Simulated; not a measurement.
ZnSnSb2 (Cm, No. 8, 24 atoms in the cell; start mp-676663), treated with LDA (PAW).

Input:

Input:
```yaml
crystal:
  lattice:
    - [3.8316721712, -2.1779901381, -0.157179197]
    - [3.8316721712, 2.1779901381, -0.157179197]
    - [-2.0500965086, 0.0, 41.3135922499]
  atoms:
    - { symbol: Zn, position: [0.0941202485, 0.0941202485, 0.0301380608] }
    - { symbol: Zn, position: [0.4022370739, 0.4022370739, 0.1062689898] }
    - { symbol: Zn, position: [0.0582730661, 0.0582730661, 0.1652588851] }
    - { symbol: Zn, position: [0.5445038332, 0.5445038332, 0.2714613304] }
    - { symbol: Zn, position: [1.0410333659, 1.0410333659, 0.3095461441] }
    - { symbol: Zn, position: [0.4648355278, 0.4648355278, 0.3922222019] }
    - { symbol: Sn, position: [0.8253836893, 0.8253836893, 0.472887057] }
    - { symbol: Sn, position: [0.5291372922, 0.5291372922, 0.5575038877] }
    - { symbol: Sn, position: [0.918099779, 0.918099779, 0.6601591329] }
    - { symbol: Sn, position: [0.619559097, 0.619559097, 0.7435534971] }
    - { symbol: Sn, position: [0.7137126944, 0.7137126944, 0.931857261] }
    - { symbol: Sn, position: [0.0109117068, 0.0109117068, 0.8463989979] }
    - { symbol: Sb, position: [0.4320123838, 0.4320123838, 0.0446495436] }
    - { symbol: Sb, position: [0.7551689928, 0.7551689928, 0.1303672439] }
    - { symbol: Sb, position: [0.3669282797, 0.3669282797, 0.196995412] }
    - { symbol: Sb, position: [0.8429015533, 0.8429015533, 0.2456232312] }
    - { symbol: Sb, position: [0.3770166443, 0.3770166443, 0.327419958] }
    - { symbol: Sb, position: [0.8001894259, 0.8001894259, 0.4050994421] }
    - { symbol: Sb, position: [0.1729561308, 0.1729561308, 0.5060063565] }
    - { symbol: Sb, position: [0.8772394576, 0.8772394576, 0.5913815147] }
    - { symbol: Sb, position: [0.2657643807, 0.2657643807, 0.6931473168] }
    - { symbol: Sb, position: [0.9677552396, 0.9677552396, 0.7774874632] }
    - { symbol: Sb, position: [0.3584304008, 0.3584304008, 0.8793300931] }
    - { symbol: Sb, position: [1.0618197366, 1.0618197366, 0.9652669791] }
basis:
  ecutwfc: 520
  ecutrho_ratio: 4
  xc_grid: 2
kpoints:
  mp_grid: { grid: [14, 14, 2] }
hamiltonian:
  xc: lda
  dispersion: none
  pseudopotentials: { kind: paw }
scf:
  occupations: { method: fermi_dirac, width: 0.05 }
  convergence: { dr2_threshold: 0.0000000024 }
output:
  forces: true
  stress: true
  eigenvalues: true
```

The run printed, among other lines:

```
Crystal: 24 atoms, lattice volume = 688.149 Å³
Basis set: ecut = 520 eV, 18515 PW (Γ), exchange–correlation on 72×72×640 points (8 copies of the dense FFT grid, shifted against one another)
Bands: 202, of which v1, the nominal top of the filled ones, is band 168 counted from 1 (167 counted from 0)
Symmetry: 2 space group operations
Space group: Cm (ITA 8), of the structure as read, at distance tolerance 8.8e-5 Å
k-points: 114 of 392 (time reversal used)
Functional: x = slater, c = lda
SCF iter   1: F=—  HF=-130783.126748 eV  |F-HF|=—  |Δ(HF+E_count)|=         —  Δρ=6.36e-3  dr2=2.95e0
SCF iter   2: F=—  HF=-130783.076867 eV  |F-HF|=—  |Δ(HF+E_count)|=   4.99e-2  Δρ=3.59e-3  dr2=3.76e-1
  ...
SCF iter   9: F=—  HF=-130783.029543 eV  |F-HF|=—  |Δ(HF+E_count)|=   5.72e-9  Δρ=1.08e-6  dr2=1.49e-8
SCF iter  10: F=-130783.029543 eV  HF=-130783.029543 eV  |F-HF|=9.46e-10  |Δ(HF+E_count)|=  8.73e-10  Δρ=3.93e-7  dr2=1.40e-9
SCF 1 converged in 10 iterations: F = -130783.029543 eV  dr2 = 1.40e-9
SCF converged after 10 iterations
Free energy (F): -130783.029543 eV
  ...
--- Forces (eV/Å), atoms counted from 1 ---
  atom   1  Zn    -0.00456821    -0.00000000    -0.02796858
  atom   2  Zn    -0.00296699     0.00000000    -0.02620374
  atom   3  Zn    -0.00740957    -0.00000000     0.00539555
  atom   4  Zn    -0.01107869    -0.00000000     0.02217025
  atom   5  Zn    -0.00251476    -0.00000000    -0.02511732
  atom   6  Zn    -0.02053110    -0.00000000    -0.02229302
  atom   7  Sn     0.00065072     0.00000000     0.03521333
  atom   8  Sn    -0.00024753     0.00000000     0.08498448
  atom   9  Sn    -0.00533530     0.00000000     0.03630009
  atom  10  Sn    -0.00215256     0.00000000     0.07940326
  atom  11  Sn    -0.00142940     0.00000000     0.08486466
  atom  12  Sn    -0.00650165     0.00000000     0.03443004
  atom  13  Sb    -0.02061094     0.00000000     0.04839470
  atom  14  Sb     0.10558516     0.00000000    -0.00042576
  atom  15  Sb    -0.08406489    -0.00000000    -0.01370029
  atom  16  Sb    -0.00614657     0.00000000     0.06527015
  atom  17  Sb     0.05294436     0.00000000    -0.06038607
  atom  18  Sb    -0.00172579     0.00000000     0.01627485
  atom  19  Sb    -0.00064843    -0.00000000    -0.09374565
  atom  20  Sb     0.00476431    -0.00000000    -0.03468212
  atom  21  Sb     0.00158745    -0.00000000    -0.08276501
  atom  22  Sb     0.00628823    -0.00000000    -0.03069353
  atom  23  Sb     0.00169772    -0.00000000    -0.08630574
  atom  24  Sb     0.00441322    -0.00000000    -0.00842878
--- Stress (GPa, compression-positive) ---
       -1.595274       0.000000       0.005042
        0.000000      -1.526177       0.000000
        0.005042       0.000000      -1.447141
  P = ⅓ Tr σ = -1.5229 GPa (-15.229 kbar)
```

The PAW data were made under PBE.

Note: cell and atoms aren't relaxed at this level (largest force component 0.11 eV/Å, pressure -1.5 GPa).

The result took about 40 core-minutes (a rough figure).

A start named mp-… is a Materials Project structure, which need not be a measured phase.
